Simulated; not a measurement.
Abridged output:

```
Relaxation: its limit of steps is 50 (relax.max_steps)
Pseudopotential: Si, paw, valence charge 4
Crystal: 4 atoms, lattice volume = 135.564 Å³
Basis set: ecut = 420 eV, 2667 PW (Γ), exchange–correlation on 90×90×80 points (8 copies of the dense FFT grid, shifted against one another)
Bands: 12, of which v1, the nominal top of the filled ones, is band 8 counted from 1 (7 counted from 0)
Symmetry: 8 space group operations
k-points: 196 of 2197 (time reversal used)
Functional: x = pbe(κ = 0.804, μ = 0.2195149727645171), c = pbe(β = 0.06672455060314922)
SCF iter   1: F=—  HF=-2539.104722 eV  |F-HF|=—  |Δ(HF+E_count)|=         —  Δρ=1.61e-3  dr2=3.35e-3  ethr=1.77e-3  ⟨swp⟩=6.4  Hψ=18153  notcnv=0
SCF iter   2: F=—  HF=-2539.115355 eV  |F-HF|=—  |Δ(HF+E_count)|=   1.06e-2  Δρ=3.44e-4  dr2=2.75e-4  ethr=2.10e-5  ⟨swp⟩=2.2  Hψ=6049  notcnv=0
SCF 1 converged in 6 iterations: F = -2539.116368 eV  dr2 = 7.05e-9
relax step   1: F+E_penalty+E_count = -2539.11636783 eV  Δ(F+E_penalty+E_count) = +0.000e0 eV  max|allowed force component| = 8.436e-2 eV/Å  Δτ_max = 0.0000 Å  P = -0.611 GPa  Ω = 135.564 Å³  fix = [a, b, gamma]  reactions: a -0.682, b -0.682 GPa  (6 SCF iters, dr2 threshold 1.00e-7 eV, accepted)
[... steps on the carried basis left out ...]
relax step   4: F+E_penalty+E_count = -2539.12318554 eV  Δ(F+E_penalty+E_count) = -6.437e-5 eV  max|allowed force component| = 3.651e-4 eV/Å  Δτ_max = 0.0008 Å  P = +0.166 GPa  Ω = 132.947 Å³  energy of the carried Pulay correction = +2.159e-4 eV  fix = [a, b, gamma]  reactions: a +0.247, b +0.247 GPa  (5 SCF iters, dr2 threshold 6.56e-9 eV, accepted)
Crystal: 4 atoms, lattice volume = 132.947 Å³
SCF iter   1: F=—  HF=-2539.122983 eV  |F-HF|=—  |Δ(HF+E_count)|=         —  Δρ=1.01e-5  dr2=1.46e-8  ethr=3.40e-7  ⟨swp⟩=3.2  Hψ=25404  notcnv=0
SCF iter   2: F=—  HF=-2539.123011 eV  |F-HF|=—  |Δ(HF+E_count)|=   2.85e-5  Δρ=6.64e-7  dr2=1.25e-9  ethr=9.10e-11  ⟨swp⟩=3.0  Hψ=5201  notcnv=0
SCF 5 converged in 6 iterations: F = -2539.123011 eV  dr2 = 8.91e-15
SCF converged after 6 iterations
Free energy (F): -2539.123011 eV
Internal energy: -2538.994344 eV  (E = F + TS)
E sigma→0 (E₀):  -2539.058678 eV
Entropy (-TS):   -0.128668 eV (-32.167 meV/atom)
Fermi energy:    1.765557 eV
--- Forces (eV/Å), atoms counted from 1 ---
  atom   1  Si     0.00038717    -0.00038717    -0.00000000
  atom   2  Si    -0.00038717     0.00038717    -0.00000000
  atom   3  Si    -0.00038717    -0.00038717    -0.00000000
  atom   4  Si     0.00038717     0.00038717     0.00000000
--- Stress (GPa, compression-positive) ---
        0.245877      -0.000000       0.000000
       -0.000000       0.245877      -0.000000
        0.000000      -0.000000      -0.001045
  P = ⅓ Tr σ = 0.1636 GPa (1.636 kbar)
--- Relaxed structure (4 steps of the walk, 4 accepted, 1 SCFs on fresh bases) ---
  cell:  # Å, volume = 132.9469 Å³
    - [6.5046574312, 3.2999836881061976e-97, 3.4856844502635815e-18]
    - [3.2999836881061976e-97, 6.5046574312, -2.4387056559102114e-34]
    - [3.2523287156, -3.2523287156, 3.14216685724567]
  atoms:
    - { symbol: Si, position: [0.2512685298544941, 0.49873147014550584, 0.75] }
    - { symbol: Si, position: [0.4987314701455057, 0.2512685298544942, 0.75] }
    - { symbol: Si, position: [0.24873147014550578, 0.24873147014550578, 0.25] }
    - { symbol: Si, position: [0.001268529854494188, 0.001268529854494202, 0.25] }
```

### Question
What was computed, and what are the main results?

### Answer
Si, 4 atoms in the cell, with PBE (PAW; 420 eV plane waves; spin-orbit coupling left out). The last SCF converged to F = -2539.123011 eV, or -634.7808 eV per atom, at a pressure of 0.16 GPa. The total energy compares only with runs of the same code, potentials and settings.

The cells carry an imposed strain or load. Whether these cells are dynamically stable was not tested. Under biaxial strain +1.00 %, plane normal [001], relaxed out of plane the cell ends below the base's energy or with stress of the wrong sign: the atoms slid into a distortion or the cell is elastically unstable, so the base is not a stable minimum at this level. The cell was made from Si (space group I4_132, No. 214; a hypothetical phase, not in the database extracts checked) by this change: biaxial strain +1.00 %, plane normal [001], relaxed out of plane.

Keys are those of the program.
